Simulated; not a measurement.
A structure of AlN-ML on SiC-ML (facing Al atop C and N atop Si, held by symmetry; SiC-ML and AlN-ML a predicted or substrate-bound sheet, here free; layers strained to one cell) off equilibrium:

```xyz
4
Lattice="3.0912 0.0000 0.0000 -1.5456 2.6771 0.0000 0.0000 0.0000 21.3500" Properties=species:S:1:pos:R:3 pbc="T T T"
Si     0.0000     1.7847     9.0000
C      1.5456     0.8924     9.0000
Al     1.5456     0.8924    12.3500
N      0.0000     1.7847    12.3500
```

All values below come from PBE+D3(BJ) (plane waves to 420 eV, PAW). Scalar-relativistic, without spin–orbit coupling. Its k-point mesh 12×12×1, Fermi–Dirac width 0.01 eV. A dipole correction is on.

Q: What forces act on the atoms (eV/Å, in the order given)?

A: 
| atom | Fx | Fy | Fz |
|---|---|---|---|
| Si1 | 0.000 | 0.000 | 0.288 |
| C2 | 0.000 | 0.000 | -0.033 |
| Al3 | 0.000 | 0.000 | -0.343 |
| N4 | 0.000 | 0.000 | 0.090 |
